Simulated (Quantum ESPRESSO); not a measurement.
Input and output of a self-consistent single point for Rb2S (Fm-3m, 3 atoms in the cell) (Quantum ESPRESSO)

Method of the run: PBEsol, PseudoDojo standard norm-conserving (PBESOL) pseudopotentials (plane waves; Quantum ESPRESSO).

Input as run:

```fortran
&CONTROL
   calculation = 'scf'
   prefix = 'run'
   outdir = './out'
   pseudo_dir = './'
   verbosity = 'high'
   tprnfor = .true.
   tstress = .true.
/
&SYSTEM
   ibrav = 2
   A = 7.64432800
   nat = 3
   ntyp = 2
   ecutwfc = 55
   occupations = 'smearing'
   smearing = 'fermi-dirac'
   degauss = 0.0036749
/
&ELECTRONS
   conv_thr = 1.0d-10
   mixing_beta = 0.5
/
ATOMIC_SPECIES
Rb    85.4678  Rb.upf
S     32.0600  S.upf
ATOMIC_POSITIONS {angstrom}
Rb   -5.73324600    5.73324600    5.73324600
Rb   -1.91108200    1.91108200    1.91108200
S     0.00000000    0.00000000    0.00000000
K_POINTS {automatic}
5 5 5  0 0 0
```

Output, abridged:

```
     G-vector sticks info
     --------------------
     sticks:   dense  smooth     PW     G-vecs:    dense   smooth      PW
     Sum        1573    1573    451                41391    41391    6375

     bravais-lattice index     =            2
     lattice parameter (alat)  =      14.4457  a.u.
     unit-cell volume          =     753.6237 (a.u.)^3
     number of atoms/cell      =            3
     number of atomic types    =            2
     number of electrons       =        24.00
     number of Kohn-Sham states=           16
     kinetic-energy cutoff     =      55.0000  Ry
     charge density cutoff     =     220.0000  Ry
     scf convergence threshold =      1.0E-10
     mixing beta               =       0.5000
     number of iterations used =            8  plain     mixing
     Exchange-correlation= PBESOL
                           (   1   4  10   8   0   0   0)

     crystal axes: (cart. coord. in units of alat)
               a(1) = (  -0.500000   0.000000   0.500000 )
               a(2) = (   0.000000   0.500000   0.500000 )
               a(3) = (  -0.500000   0.500000   0.000000 )

     reciprocal axes: (cart. coord. in units 2 pi/alat)
               b(1) = ( -1.000000 -1.000000  1.000000 )
               b(2) = (  1.000000  1.000000  1.000000 )
               b(3) = ( -1.000000  1.000000 -1.000000 )

     ./Rb.upf
     Pseudo is Norm-conserving + core correction, Zval =  9.0
     Using radial grid of 2280 points,  6 beta functions with:

     ./S.upf
     Pseudo is Norm-conserving + core correction, Zval =  6.0
     Using radial grid of 1146 points,  6 beta functions with:

     atomic species   valence    mass     pseudopotential
     Rb                9.00    85.46780     Rb( 1.00)
     S                 6.00    32.06000     S ( 1.00)

     48 Sym. Ops., with inversion, found

     point group O_h (m-3m)
     there are 10 classes
   Cartesian axes

     site n.     atom                  positions (alat units)
         1        Rb     tau(   1) = (  -0.7500000   0.7500000   0.7500000  )
         2        Rb     tau(   2) = (  -0.2500000   0.2500000   0.2500000  )
         3        S      tau(   3) = (   0.0000000   0.0000000   0.0000000  )

   Crystallographic axes

     site n.     atom                  positions (cryst. coord.)
         1        Rb     tau(   1) = (  0.7500000  0.7500000  0.7500000  )
         2        Rb     tau(   2) = (  0.2500000  0.2500000  0.2500000  )
         3        S      tau(   3) = (  0.0000000  0.0000000  0.0000000  )

     number of k points=    10  Fermi-Dirac smearing, width (Ry)=  0.0037
                       cart. coord. in units 2pi/alat
        k(    1) = (   0.0000000   0.0000000   0.0000000), wk =   0.0160000
        k(    2) = (  -0.2000000   0.2000000  -0.2000000), wk =   0.1280000
        k(    3) = (  -0.4000000   0.4000000  -0.4000000), wk =   0.1280000
   [... 7 lines left out ...]

     Dense  grid:    41391 G-vectors     FFT dimensions: (  50,  50,  50)

     Initial potential from superposition of free atoms

     starting charge      23.9520, renormalised to      24.0000

     Self-consistent Calculation

     iteration #  1     ecut=    55.00 Ry     beta= 0.50
     Davidson diagonalization with overlap

---- Real-time Memory Report at c_bands before calling an iterative solver
            74 MiB given to the printing process from OS
            43 MiB allocation reported by mallinfo(arena+hblkhd)
------------------
     ethr =  1.00E-02,  avg # of iterations =  5.7

     total energy              =    -130.31717512 Ry
     estimated scf accuracy    <       0.37126353 Ry

     iteration #  2     ecut=    55.00 Ry     beta= 0.50
     Davidson diagonalization with overlap

---- Real-time Memory Report at c_bands before calling an iterative solver
            92 MiB given to the printing process from OS
            55 MiB allocation reported by mallinfo(arena+hblkhd)
------------------
     ethr =  1.55E-03,  avg # of iterations =  2.4

     total energy              =    -130.42767035 Ry
     estimated scf accuracy    <       0.05996136 Ry

     iteration #  3     ecut=    55.00 Ry     beta= 0.50
     Davidson diagonalization with overlap

---- Real-time Memory Report at c_bands before calling an iterative solver
            94 MiB given to the printing process from OS
            56 MiB allocation reported by mallinfo(arena+hblkhd)
------------------
     ethr =  2.50E-04,  avg # of iterations =  3.3

     total energy              =    -130.43707464 Ry
     estimated scf accuracy    <       0.00501943 Ry

   [... 7 blocks of this kind left out ...]

     iteration # 11     ecut=    55.00 Ry     beta= 0.50
     Davidson diagonalization with overlap

---- Real-time Memory Report at c_bands before calling an iterative solver
           103 MiB given to the printing process from OS
            65 MiB allocation reported by mallinfo(arena+hblkhd)
------------------
     ethr =  1.14E-12,  avg # of iterations =  3.0

     total energy              =    -130.43765183 Ry
     estimated scf accuracy    <          1.4E-10 Ry

     iteration # 12     ecut=    55.00 Ry     beta= 0.50
     Davidson diagonalization with overlap

---- Real-time Memory Report at c_bands before calling an iterative solver
           103 MiB given to the printing process from OS
            65 MiB allocation reported by mallinfo(arena+hblkhd)
------------------
     ethr =  5.74E-13,  avg # of iterations =  2.0

     End of self-consistent calculation

          k = 0.0000 0.0000 0.0000 (  5065 PWs)   bands (ev):

   -22.6291 -22.4899  -6.9224  -6.9224  -6.9224  -6.4896  -6.4896  -6.4896
    -6.1947   3.0409   3.0409   3.0409   5.5062   8.1165   8.1165  10.2624

     occupation numbers
     1.0000   1.0000   1.0000   1.0000   1.0000   1.0000   1.0000   1.0000
     1.0000   1.0000   1.0000   1.0000   0.0000   0.0000   0.0000   0.0000

          k =-0.2000 0.2000-0.2000 (  5168 PWs)   bands (ev):

   -22.6152 -22.5026  -6.9616  -6.8887  -6.8887  -6.7826  -6.5388  -6.5388
    -5.8522   2.9228   3.1231   3.1231   6.2623   8.2970   8.2970   9.4972

     occupation numbers
     1.0000   1.0000   1.0000   1.0000   1.0000   1.0000   1.0000   1.0000
     1.0000   1.0000   1.0000   1.0000   0.0000   0.0000   0.0000   0.0000

   [... 8 blocks of this kind left out ...]

     the Fermi energy is     4.5732 ev

!    total energy              =    -130.43765183 Ry
     estimated scf accuracy    <          6.7E-12 Ry
     smearing contrib. (-TS)   =      -0.00000000 Ry
     internal energy E=F+TS    =    -130.43765183 Ry

     The total energy is F=E-TS. E is the sum of the following terms:
     one-electron contribution =     -32.94131225 Ry
     hartree contribution      =      23.98998376 Ry
     xc contribution           =     -34.43212879 Ry
     ewald contribution        =     -87.05419455 Ry

     convergence has been achieved in  12 iterations

     Forces acting on atoms (cartesian axes, Ry/au):

     atom    1 type  1   force =     0.00000000    0.00000000    0.00000000
   [... zero for the other atoms too ...]

     Total force =     0.000000     Total SCF correction =     0.000000

          total   stress  (Ry/bohr**3)                   (kbar)     P=        2.04
   0.00001385   0.00000000   0.00000000            2.04        0.00        0.00
   0.00000000   0.00001385  -0.00000000            0.00        2.04       -0.00
   0.00000000  -0.00000000   0.00001385            0.00       -0.00        2.04

   JOB DONE.
```

The run converged in 12 iterations.

The starting cell comes from a database of computed structures (which also holds hypothetical and non-ambient phases and stackings), without a prior relaxation at this level. Its lattice was rescaled by a random factor within 2.5 % of one.
